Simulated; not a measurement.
Consider CuCl in the zinc blende structure (space group F-43m, No. 216).

Levels (PAW): PBE (420 eV, no spin-orbit coupling); r2SCAN (500 eV, without spin-orbit coupling).

Levels that relaxed their own cell: PBE and r2SCAN.

Measured: band gap 3.39 eV (0 K or low temperature; as listed in arXiv:1206.3780); lattice parameter a 5.4093 Å (0 K or low temperature; as listed in arXiv:1206.3780).

**Question.** What do the calculations give for these quantities, and how do they miss?

**Answer.** 
```json
[
 {"level": "PBE", "band gap": "0.53 eV", "lattice parameter a": "5.424 Å"},
 {"level": "r2SCAN", "band gap": "0.97 eV", "lattice parameter a": "5.357 Å"}
]
```

Computed minus measured — band gap: PBE -2.86 eV, r2SCAN -2.42 eV (closest: r2SCAN); lattice parameter a: PBE +0.3 %, r2SCAN -1.0 % (closest: PBE). Measured values not marked as corrected hold thermal and zero-point effects that the static-lattice runs lack. A measured gap can be an optical one, lowered by exciton binding.

Stability against distortions was not tested. No Hubbard U is applied. The final runs are not spin-polarised.
